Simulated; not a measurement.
Results of PBEsol (plane waves, PAW) for PbI₂ (R-3m, No. 166).

Settings: plane-wave cutoff 520 eV, 10×10×10 k mesh, Fermi–Dirac smearing 0.01 eV, scalar-relativistic PAW data made under PBE.

Computed at the level's own relaxed cell.

Q: Predict the band gap, direct gap at Γ, equilibrium lattice constant a and lattice parameter c.

A: 
- band gap = 2.19 eV
- direct gap at Γ = 3.20 eV
- equilibrium lattice constant a = 4.542 Å
- lattice parameter c = 21.447 Å

Note: the cell comes from a level without a dispersion term, which matters for the spacing of layers, chains or molecules.

Spin–orbit coupling is not included; with these elements it can move the gap by several tenths of an eV or more.

The result took about 50 core-seconds (a rough figure).

The program is a first-principles code.
